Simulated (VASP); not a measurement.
KCl: energy against strain

KCl (rock salt, Fm-3m, 32.522 Å³/atom and stress up to 0.02 GPa in the relaxed cell, cube axes along x, y and z) under an equal strain ε along x and y, with z held. PBE in VASP (plane waves, PAW), 480 eV, 8×8×8 Γ-centred mesh, Gaussian smearing 0.05 eV; ions are relaxed, or left where forces stay under 0.02 eV/Å, within the symmetry of each cell.

Here s stands for strain and y for E less E0.

```csv
strain (%),E less E0 (meV/atom)
-3.00,?
-1.50,2.34
-1.00,1.08
-0.50,0.30
0.00,0.00
0.50,0.13
1.00,0.67
1.50,1.59
```

Fit y of the 7 rows that show it with a parabola. Least squares gives y = -0.001 - 0.2314·s + 0.8743·s². Residuals (row less fit): 0.027, -0.025, -0.033, 0.001, 0.028, 0.028, -0.029; standard error 0.035 (degrees of freedom: 4). Twice the quadratic coefficient over the volume, 2 × 0.8743 meV × 10⁴ × 0.1602 / 32.522 Å³, is the elastic constants 2(C11 + C12) = 86 ± 1 GPa (± standard error of the fit, which holds the terms cut off).

Q: What does the fit predict for y at s = -3.00, and how far is the calculated value from it?

A: y = -0.001 - 0.2314 × (-3.0) + 0.8743 × (-3.0)² = 8.562 meV/atom. The calculation gives 9.43 meV/atom, 0.868 meV/atom above the prediction (9.2 % of the range of y in the table). The row lies outside the fitted rows, so this is an extrapolation. From the scatter of the fitted rows alone, a prediction at this place has a standard error of 0.133 meV/atom, so the miss is 6.5 times that.

A polynomial of degree 3 through the 12 other runs of the series gives 9.40 there, so most of the miss is curvature that the fit leaves out. Rows are the converged runs of the series near zero and its far end, less any whose ions stayed unrelaxed beside relaxed ones; series whose fitted rows scatter by over a few per cent of the range, as at a crossing or softening among them, aren't shown in this form. Most that stay on the fit to the last digits aren't either.
